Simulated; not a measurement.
# Ag: uniaxial strain ε_xx = −0.81 %

The parent structure is Ag in the fcc (Cu type) structure (space group Fm-3m, No. 225; a = 4.149 Å; relaxed with 0.1 eV smearing). Axes: x, y, z lie along the cube axes.

Modification: the cell is compressed by 0.81 % along x with no lateral relaxation; the atoms relax in the strained cell.

Calculations: DFT with PBE, PAW potentials and a 420 eV plane-wave cutoff, no spin-orbit coupling, earlier PAW set. k-mesh 27×27×27 (Γ-centred); smearing 0.1 eV (Fermi–Dirac).

```csv
quantity,base,changed,shift
volume per atom,17.85 Å³,17.71 Å³,-0.14 Å³
space group,Fm-3m (No. 225),I4/mmm (No. 139),–
shortest interatomic distance,2.934 Å,2.922 Å,-0.012 Å
energy relative to the base (free energy F),0 meV/atom,+0.4 meV/atom,+0.4 meV/atom
"pressure (mean of the normal stresses, compression positive)",0.0 GPa,0.8 GPa,+0.8 GPa
band gap,zero,zero,–
"stress (xx, yy, zz, yz, xz, xy; compression positive)",–,"(0.9, 0.7, 0.7, 0.0, 0.0, 0.0) GPa",–
```

Final structure:

```
Ag
1.0
    0.00000     2.07447     2.07447
    2.05767     0.00000     2.07447
    2.05767     2.07447     0.00000
Ag
1
Direct
  0.00000   0.00000   0.00000
```

Cost of the whole job for the changed cell (relaxation, final SCF and bands): around 40 core-seconds (rough).

Stability against distortions was not tested.
